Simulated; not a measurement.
A (0001) superlattice of 4 layers of AlN and 4 of GaN (both in the wurtzite type), in-plane lattice that of AlN; the cell holds Al4N8Ga4. The layers are 10.0 Å (AlN) and 10.6 Å (GaN) thick, and the averaged potential energy of an electron has a slope of +4.7 MV/cm × e in AlN.

Level of theory: PBE (plane waves to 420 eV, PAW). Scalar-relativistic, without spin–orbit coupling. Its k-point mesh 9×9×1, Fermi–Dirac width 0.01 eV.

Q: What slope does periodicity ask of GaN, and what drop builds up across AlN?

A: The potential must return over a period, so the slope in GaN is −(+4.7) × 10.0 / 10.6 = -4.4 MV/cm × e if the steps at the two interfaces cancel; the supercell shows -3.9. The drop across AlN is 0.47 eV.
